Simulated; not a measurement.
The (111) surface of rock-salt TiN in its 1x1 cell (cut with top plane Ti, bottom plane Ti)

These are PBE (plane waves to 420 eV, PAW) values and carry that method's errors.

Model: 7-atom slab, N3Ti4, 7.4 Å thick at the start (thin: gaps and levels are the slab's own), 10x10x1 mesh, Fermi-Dirac 0.1 eV, dipole correction, all atoms relaxed; held to the start's symmetry, so lower structures may exist; no spin, no spin-orbit, no U.

```json
{
 "work_function_of_the_top_face": "4.64 eV",
 "energy_released_by_relaxation": "0.18 eV",
 "cost": "roughly 70 core-seconds"
}
```
